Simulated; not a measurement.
Take NaF in the rock salt structure (space group Fm-3m, No. 225; a = 4.702 Å) as the base. Axes: x, y, z lie along the cube axes.

Now apply this change: a free-standing slab of 2 layers (4 atoms, 2 a layer) is cut normal to the z axis, with 15 Å of vacuum and the in-plane cell held at bulk.

Computed with PBE (PAW, spin-orbit coupling left out).

Q: Give the band edges at the high-symmetry points of the new zone, measured from its valence-band maximum.

A: 
```
point  valence edge (eV)  conduction edge (eV)
-----  -----------------  --------------------
Γ                   0.00                  5.49
X                  -0.13                  9.01
M                  -0.20                 11.68
```

The gap is 5.49 eV, direct at Γ.

Stability against distortions was not tested. Labels are those of the standard path for the cell's own space group.
